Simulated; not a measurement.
Start from NbAgO3 in the cubic perovskite structure (space group Pm-3m, No. 221; a cell from a computed database, its experimental status unchecked).

```yaml
crystal:
  lattice:
    - [3.95022, 0.00000, 0.00000]
    - [0.00000, 3.95022, 0.00000]
    - [0.00000, 0.00000, 3.95022]
  atoms:
    - { symbol: Nb, position: [0.00000, 0.00000, 0.00000] }
    - { symbol: Ag, position: [0.50000, 0.50000, 0.50000] }
    - { symbol: O, position: [0.50000, 0.00000, 0.00000] }
    - { symbol: O, position: [0.00000, 0.50000, 0.00000] }
    - { symbol: O, position: [0.00000, 0.00000, 0.50000] }
```

Computed with Kohn–Sham DFT with the PBEsol functional, run with PAW and 420 eV plane waves, no spin-orbit coupling, earlier PAW set.

Base values:

| Quantity | Result |
|---|---|
| Volume per atom | 12.33 Å³ |
| Fundamental gap (indirect, M to X) | 1.40 eV |
| Smallest direct gap | 1.58 eV |

Perturbation: a hydrostatic pressure of 5 GPa.

Q: Predict the new volume per atom, mean gap deformation potential ΔEg/Δln V (Eg being the fundamental, indirect gap) and smallest direct gap.

A: The volume per atom falls by 0.28 Å³ (12.33 Å³ → 12.05 Å³); the mean gap deformation potential ΔEg/Δln V of the fundamental, indirect gap is -1.2 eV; the smallest direct gap increases by 0.02 eV, from 1.58 eV to 1.60 eV.

Load acts through the strain it causes; cell and atoms are relaxed under it. Stability against distortions was not tested. No other phases were tried under pressure. Many cubic perovskites are stable only at high temperature; tilts and polar distortions were not tested.
